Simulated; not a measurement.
The parent structure is VPbO3 in the cubic perovskite structure (space group Pm-3m, No. 221; a = 3.845 Å; a cell from a computed database, its experimental status unchecked). Axes: x, y, z lie along the cube axes.

The values are results of PBEsol (plane waves to 420 eV, PAW, spin-orbit coupling left out), not measurements.

Modification: the cell is scaled by 0.9749 in all directions; the atoms relax in the strained cell.

Q: Predict the stress tensor and what it implies for the stiffness.

A: Stress of the strained cell less that of the base (GPa, compression positive):
```
   18.5     0.0     0.0
    0.0    18.5     0.0
    0.0     0.0    18.5
```

Then B = −ΔP/(ΔV/V₀) with ΔV/V₀ = -0.0734 gives secant stiffness values (nonlinear terms included at this strain): B ≈ 251 GPa.

As a check, the harmonic strain energy −½ V₀ Δσ:ε is 49 meV/atom; the computed energy rise is 45 meV/atom.

No phonon test of stability was made. Seeded moments were not kept for the base. No Hubbard U is applied, and correlation can decide whether such a compound is a metal. The final runs are not spin-polarised. An odd electron count without spin: VPbO3. Many cubic perovskites are stable only at high temperature; tilts and polar distortions were not tested.

The program is an electronic-structure code.
